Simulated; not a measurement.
SiC (wurtzite, 2H), pyramidal I {10-11} plane, cut in the gap of 1.08 Å between C and Si layers, slip along 1/3<11-23>. One fault in a tilted cell, atoms relaxed along the normal alone, height held. The relaxation kept the symmetry of its start, so a lower minimum of less symmetry isn't excluded. Γ-centred 9×5×2 mesh, Fermi-Dirac smearing of 0.05 eV. On the geometry relaxed with PBE (plane waves, PAW), PBE's highest fault energy of the shifts 1/6, 1/3, 1/2 and 2/3 is 5.18 J/m². No spin-orbit coupling.

Problem. What does r2SCAN give on the same geometry, and which way does PBE differ? What does the single point cost against one with a GGA (PBEsol)?

Solution. 5.71 J/m²: PBE lies below it by 9 %. The others differ from it by -9 % (LDA), -11 % (PBEsol). A single point costs roughly 2 times PBEsol's, with plane waves to 500 eV against 420 eV, so the ratio isn't the functional's alone. r2SCAN is a yardstick, not the exact value, and runs at PBE's lattice, where the bulk stands at -7.5 GPa in LDA, -3.4 GPa in PBEsol, -3.5 GPa in r2SCAN.
